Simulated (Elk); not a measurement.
A self-consistent single point of Li (Fm-3m, 1 atom in the cell) with Elk

Method of the run: PBE, all-electron FP-LAPW, Elk's shipped species files, APW+lo basis with extra local orbitals in Elk.

The input file:

```
tasks
  0

xctype
  20

rgkmax
  8.0

gmaxvr
  14.0

nxlo
  2

lorbcnd
  .true.

lmaxi
  2

stype
  1

swidth
  0.00367493

avec
    0.0000000000    4.0947152586    4.0947152586
    4.0947152586    0.0000000000    4.0947152586
    4.0947152586    4.0947152586    0.0000000000

atoms
  1   : nspecies
  'Li.in'   : spfname
  1   : natoms; atposl, bfcmt below
  0.0000000000  0.0000000000  0.0000000000    0.0 0.0 0.0

ngridk
  17 17 17
```

Output (repeated stretches shortened):

```
│ Elk code version 10.2.4 │

All units are atomic (Hartree, Bohr, etc.)

│ Ground-state run starting from atomic densities │

Lattice vectors :
   0.000000000       4.094715259       4.094715259
   4.094715259       0.000000000       4.094715259
   4.094715259       4.094715259       0.000000000

Unit cell volume      :    137.3096677
Brillouin zone volume :    1.806502175

Muffin-tin inner radius fraction :   0.1000000000E-01

Nuclei treated as point charges

Species :    1 (Li)
 parameters loaded from : Li.in
 name : lithium
 nuclear charge    :   -3.000000000
 electronic charge :    3.000000000
 atomic mass :    12652.66897
 muffin-tin radius :    1.800000000
 number of radial points in muffin-tin :    297
 atomic positions (lattice), magnetic fields (Cartesian) :
   1 :   0.00000000  0.00000000  0.00000000    0.00000000  0.00000000  0.00000000

Total number of atoms per unit cell :    1

Spin treatment :
 spin-unpolarised

Number of Bravais lattice symmetries :   48
Number of crystal symmetries         :   48
Crystal has inversion symmetry
Real symmetric eigensolver will be used

k-point grid :     17    17    17
k-point offset :    0.000000000       0.000000000       0.000000000
k-point set is reduced with full crystal symmetry group
Total number of k-points :      165

Muffin-tin radius times maximum |G+k| :    8.000000000
 using average radius
Maximum |G+k| for APW functions       :    4.444444444
Maximum (1/2)|G+k|²                   :    9.876543210
Maximum |G| for potential and density :    14.00000000
 potential will be trimmed for |G| > 2 gkmax
Constant for pseudocharge density :    6
Radial integration step length :    4

G-vector grid sizes :     27    27    27
Number of G-vectors :     6375

Maximum angular momentum used for
 APW functions                      :    8
 outer part of muffin-tin           :    6
 inner part of muffin-tin           :    2

Total nuclear charge    :   -3.000000000
Total core charge       :    0.000000000
Total valence charge    :    3.000000000
Total excess charge     :    0.000000000
Total electronic charge :    3.000000000

Effective Wigner radius, rₛ :    2.219032948

Number of empty states         :    4
Total number of valence states :    6
Total number of core states    :    0

Conduction state local-orbitals added automatically
Total number of local-orbitals :   66

Exchange-correlation functional :     20     0     0
 Perdew-Burke-Ernzerhof, Phys. Rev. Lett. 77, 3865 (1996)
 gradient requirement :    1
 generalised gradient approximation (GGA)

Smearing type :    1
 Methfessel-Paxton order 1, Phys. Rev. B 40, 3616 (1989)
Smearing width :   0.3674930000E-02
Effective electronic temperature (K) :    1160.451112

Mixing type :    3
 Broyden mixing, J. Phys. A: Math. Gen. 17, L317 (1984)

Kohn-Sham potential initialised from atomic data

│ Self-consistent loop started │
│ Loop number : 1 │
 total energy                :     -7.54972744960
│ Loop number : 2 │
 total energy                :     -7.54950392527
RMS change in Kohn-Sham potential (target) :    25.83383896     (  0.1000000000E-05)
Absolute change in total energy (target)   :   0.2235243367E-03 (  0.1000000000E-03)
│ Loop number : 3 │
 total energy                :     -7.53888448235
RMS change in Kohn-Sham potential (target) :    13.53453998     (  0.1000000000E-05)
Absolute change in total energy (target)   :   0.1067532400E-01 (  0.1000000000E-03)
│ Loop number : 4 │
 total energy                :     -7.53234331302
RMS change in Kohn-Sham potential (target) :    5.114431476     (  0.1000000000E-05)
Absolute change in total energy (target)   :   0.9210000329E-02 (  0.1000000000E-03)
│ Loop number : 5 │
 total energy                :     -7.52994568637
RMS change in Kohn-Sham potential (target) :    1.553058490     (  0.1000000000E-05)
Absolute change in total energy (target)   :   0.4700126729E-02 (  0.1000000000E-03)
│ Loop number : 6 │
 total energy                :     -7.52931598634
RMS change in Kohn-Sham potential (target) :   0.3718002853     (  0.1000000000E-05)
Absolute change in total energy (target)   :   0.1804731721E-02 (  0.1000000000E-03)
│ Loop number : 7 │
 total energy                :     -7.52917605256
RMS change in Kohn-Sham potential (target) :   0.2781449018E-01 (  0.1000000000E-05)
Absolute change in total energy (target)   :   0.5911167082E-03 (  0.1000000000E-03)
│ Loop number : 8 │
 total energy                :     -7.52921172575
RMS change in Kohn-Sham potential (target) :   0.1030608827E-01 (  0.1000000000E-05)
Absolute change in total energy (target)   :   0.1121059836E-03 (  0.1000000000E-03)
│ Loop number : 9 │
 total energy                :     -7.52921555242
RMS change in Kohn-Sham potential (target) :   0.3784573354E-02 (  0.1000000000E-05)
Absolute change in total energy (target)   :   0.2419982573E-04 (  0.1000000000E-03)
│ Loop number : 10 │
 total energy                :     -7.52920159542
RMS change in Kohn-Sham potential (target) :   0.7135426907E-03 (  0.1000000000E-05)
Absolute change in total energy (target)   :   0.2000696090E-04 (  0.1000000000E-03)
│ Loop number : 11 │
 total energy                :     -7.52919826410
RMS change in Kohn-Sham potential (target) :   0.4188367912E-04 (  0.1000000000E-05)
Absolute change in total energy (target)   :   0.8333058559E-05 (  0.1000000000E-03)
│ Loop number : 12 │
 total energy                :     -7.52919825580
RMS change in Kohn-Sham potential (target) :   0.2265878125E-04 (  0.1000000000E-05)
Absolute change in total energy (target)   :   0.2091563756E-05 (  0.1000000000E-03)
│ Loop number : 13 │
 total energy                :     -7.52919831611
RMS change in Kohn-Sham potential (target) :   0.8518469388E-06 (  0.1000000000E-05)
Absolute change in total energy (target)   :   0.4625837047E-06 (  0.1000000000E-03)
Convergence targets achieved

│ Loop number : 14 │

Energies :
 Fermi                       :     0.110504830388E-01
 sum of eigenvalues          :     -3.43436036087
 electron kinetic            :      7.45010175040
 core electron kinetic       :      0.00000000000
 Coulomb                     :     -13.1103675363
 Coulomb potential           :     -8.48794546182
 nuclear-nuclear             :     -2.27393442987
 electron-nuclear            :     -13.1849207509
 Hartree                     :      2.34848764457
 Madelung                    :     -8.86639480535
 xc potential                :     -2.39651664945
 exchange                    :     -1.79191220087
 correlation                 :    -0.770203369021E-01
 total energy                :     -7.52919832362

Density of states at Fermi energy :    17.00694608
 (states/Hartree/unit cell)

Estimated indirect band gap :   0.6425967229E-03
 from k-point    142 to k-point     96
Estimated direct band gap   :   0.1144848840
 at k-point      9

Charges :
 core                        :    0.000000000
 valence                     :    3.000000000
 interstitial                :   0.8806544321
 muffin-tins (core leakage)
  species :    1 (Li)
   atom    1                 :    2.119345568     (   0.000000000    )
 total in muffin-tins        :    2.119345568
 total calculated charge     :    3.000586060
 total charge                :    3.000000000
 error                       :   0.5860604517E-03

│ Self-consistent loop stopped │
```

The run converged in 14 iterations. The count includes the last loop, which Elk runs after its targets are met.

The starting cell comes from a database of computed structures (which also holds hypothetical and non-ambient phases and stackings), without a prior relaxation at this level. Values depend on the basis (sphere radii, cutoffs, local orbitals), which need not be converged. The log's line on a gap gives a spacing of levels on this mesh, which the program prints for metals too.
